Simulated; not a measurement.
## The (110) surface of zinc-blende GaAs in its 1x1 cell (cut with top plane As + Ga, bottom plane As + Ga), outermost plane spacing 2.03 Å in the ideal cut

Computed with PBE (plane waves to 420 eV, PAW).

Model: 16-atom slab, As8Ga8, 14.2 Å thick at the start, 6x5x1 mesh, Fermi-Dirac 0.025 eV, dipole correction, all atoms relaxed; start symmetry kept, larger cells not searched; no spin, no spin-orbit, no U.

- surface energy (mean of both faces) = 0.56 J/m²
- surface energy before relaxation = 1.04 J/m²
- ionisation potential (bulk valence edge below the top vacuum level) = 4.81 eV
- electron affinity (the ionisation potential less the bulk band gap) = 4.65 eV
- energy released by relaxation = 1.38 eV
- cost = about 6 core-minutes (a rough figure)
